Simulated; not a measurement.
**A computed series for CoPtO2: point defects**

Base system: a 12-atom supercell of CoPtO₂ (space group R-3m, No. 166; non-magnetic) at its relaxed geometry.

```
CoPtO2
1.0
    1.42684     0.82379     5.96805
   -4.28052     2.47136     0.00000
    0.00000    -4.94272     0.00000
Pt Co O
3 3 6
Cartesian
 -1.42684  -2.47136   0.00000
 -2.85368   0.00000   0.00000
  0.00000   0.00000   0.00000
 -2.85368   1.64757   2.98402
  0.00000  -3.29514   2.98402
 -1.42684  -0.82379   2.98402
 -1.42684  -2.47136   2.01155
 -2.85368   0.00000   2.01155
  0.00000   0.00000   2.01155
  0.00000  -1.64757   3.95650
 -1.42684   0.82379   3.95650
 -2.85368  -1.64757   3.95650
```

One neutral defect a cell, atoms relaxed at fixed cell.

Levels (PAW): PBE (420 eV, no spin-orbit coupling); PBEsol (420 eV, without spin-orbit coupling).

The base cell above is that of PBE; each level relaxes its own structures.

| case | largest displacement of a host atom from its site in the perfect cell, PBE | largest displacement of a host atom from its site in the perfect cell, PBEsol |
|---|---|---|
| O on a Co site (antisite) | 0.18 Å | 0.17 Å |
| Pt vacancy | 0.07 Å | 0.06 Å |
| Ir on a Co site | 0.08 Å | 0.09 Å |
| Pt on a O site (antisite) | 0.49 Å | 0.50 Å |

The two levels differ by about 0.01 Å in each case. They put the cases in the same order.

The cell is small, so the values are those of an ordered compound at a high defect concentration; dilute-limit values will differ. Seeded moments were not kept for the base, Ir on a Co site and Pt on a O site (antisite). No Hubbard U is applied and the magnetic state is the run's own (Co2Pt3O7 magnetic; CoPtO2 not spin-polarised; CoPtO2 non-magnetic; Co3Pt2O6 magnetic; Co2IrPt3O6 without a net moment); small cells can't hold the antiferromagnetic order that many such compounds have, so gaps and moments can be off. Spin-polarised in the final run: PBE O on a Co site (antisite), PBEsol O on a Co site (antisite), PBE Pt vacancy, PBEsol Pt vacancy, PBE Ir on a Co site and PBEsol Ir on a Co site and more; the other runs are not. An odd electron count without spin: CoPtO2.
